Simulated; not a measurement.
Step 10 of the relaxation of P on the Mg site + O vacancy in rock-salt MgO, charge 0: positions (Å) and forces (eV/Å). Level of theory: PBE, PAW (plane waves to 420 eV). 2×2×2 shifted k-points, spin-polarised from a moment of 1 μB. The relaxation began from host sites, with small random moves.

```
63
Lattice="8.5072 0.0000 0.0000 0.0000 8.5072 0.0000 0.0000 0.0000 8.5072" Properties=species:S:1:pos:R:3:forces:R:3 pbc="T T T"
P     -0.2171    -0.1626     0.5645   -0.1800    0.2866   -0.2447
Mg     0.0095     2.1765     2.0529   -0.0869    0.3834    0.1890
Mg     2.2004     0.0180     2.0620    0.3245   -0.0960    0.1933
Mg     2.0723     2.0717    -0.0065    0.0813    0.1339   -0.1084
O     -0.0242     2.3481    -0.0198    0.0894   -0.2987    0.0164
O      2.3364    -0.0228    -0.0137   -0.3810    0.1091    0.2500
O      2.1360     2.1315     2.1071   -0.1469   -0.1788   -0.0463
Mg     0.0146     0.0157     4.2605   -0.0274   -0.0357    0.3822
Mg    -0.0008     2.0837     6.4369   -0.0009   -0.1075   -0.0887
Mg     2.0846    -0.0020     6.4366   -0.1520   -0.0242   -0.0751
Mg     2.1198     2.1190     4.2469   -0.0306    0.0164    0.0219
O     -0.0090    -0.0176     6.2466    0.0890    0.1627   -0.2003
O     -0.0002     2.1092     4.2118    0.0401    0.0236   -0.1711
O      2.1120     0.0044     4.2019    0.0296   -0.0061   -0.1290
O      2.1228     2.1190     6.3777    0.0098   -0.0404    0.0524
Mg     0.0295     4.2822    -0.0098   -0.0345    0.2172   -0.1471
Mg    -0.0404     6.2757     2.1813    0.0780   -0.1012   -0.2514
Mg     2.1290     4.2529     2.1063    0.0037    0.0165    0.0430
Mg     2.1681     6.4142    -0.0116   -0.0928   -0.0791   -0.0275
O     -0.0015     4.2538     2.1385   -0.0432   -0.0365    0.1270
O      0.0724     6.3064     0.0181   -0.2831   -0.5935   -0.2246
O      2.1459     4.2798    -0.0031    0.1253   -0.1196    0.0001
O      2.0941     6.3985     2.1183    0.1024    0.1391    0.0529
Mg     0.0080     4.2271     4.2645    0.0165    0.0122    0.0036
Mg     0.0136     6.4198     6.3632   -0.0210    0.1269    0.1892
Mg     2.1252     4.2526     6.3829   -0.0503    0.0116   -0.0025
Mg     2.1266     6.3887     4.2534   -0.0393   -0.0023   -0.0388
O      0.0076     4.2706     6.3421   -0.0368    0.0988    0.0269
O     -0.0030     6.3982     4.2184   -0.0808   -0.0803   -0.0677
O      2.1223     4.2521     4.2407    0.0423   -0.0139   -0.0013
O      2.1413     6.3832     6.3679   -0.0298    0.0706   -0.0074
Mg     4.2910     0.0248    -0.0063    0.0526   -0.0605   -0.0910
Mg     4.2548     2.1342     2.1129    0.0413    0.0309    0.0089
Mg     6.2809    -0.0401     2.2091   -0.1410    0.1092   -0.1283
Mg     6.4085     2.1984    -0.0089    0.0040   -0.1109   -0.0016
O      4.2636    -0.0010     2.1431   -0.0252   -0.0613    0.0410
O      4.2885     2.1385    -0.0025   -0.1001    0.0293   -0.0083
O      6.3549     0.0656     0.0566    0.3431   -0.2159    0.1614
O      6.3882     2.1055     2.1208    0.0305    0.0777    0.0673
Mg     4.2309     0.0054     4.2685   -0.0015    0.0162    0.0229
Mg     4.2541     2.1259     6.3837    0.0162   -0.0251   -0.0138
Mg     6.4237     0.0156     6.3509    0.2139   -0.0689    0.1189
Mg     6.3933     2.1327     4.2472   -0.0083   -0.0465    0.0231
O      4.2852     0.0050     6.3532    0.0810   -0.0227    0.1227
O      4.2535     2.1209     4.2436   -0.0103    0.0204    0.0135
O      6.3947    -0.0031     4.2325   -0.0992   -0.0800   -0.1163
O      6.3893     2.1306     6.3730   -0.0250   -0.0385    0.0063
Mg     4.2357     4.2439    -0.0097    0.0720    0.0167   -0.0292
Mg     4.2426     6.3579     2.1294   -0.1199   -0.0237   -0.0106
Mg     6.3637     4.2431     2.1332   -0.0309   -0.1480   -0.0258
Mg     6.3650     6.3378     0.0221    0.0679    0.0147   -0.1489
O      4.2385     4.2401     2.1294    0.0159    0.0414    0.0076
O      4.2897     6.3739     0.0003   -0.0045    0.0592    0.0369
O      6.3700     4.2803    -0.0029   -0.0439    0.0174    0.0521
O      6.3160     6.3123     2.1586    0.2239    0.2888   -0.0623
Mg     4.2443     4.2442     4.2559   -0.0486   -0.0391    0.0118
Mg     4.2608     6.3866     6.3751   -0.0435    0.0075    0.0646
Mg     6.3916     4.2545     6.3707    0.0386   -0.0181    0.0754
Mg     6.3578     6.3570     4.2684    0.1138    0.0540    0.0347
O      4.2544     4.2500     6.3726    0.0241    0.0283   -0.0518
O      4.2379     6.3795     4.2505    0.0984   -0.0060    0.0190
O      6.3813     4.2369     4.2507   -0.0483    0.1055    0.0316
O      6.3876     6.3860     6.3878   -0.0012    0.0525    0.0519
```

The cell's energy here lies 0.39 eV above the relaxed end, reached after 19 steps.
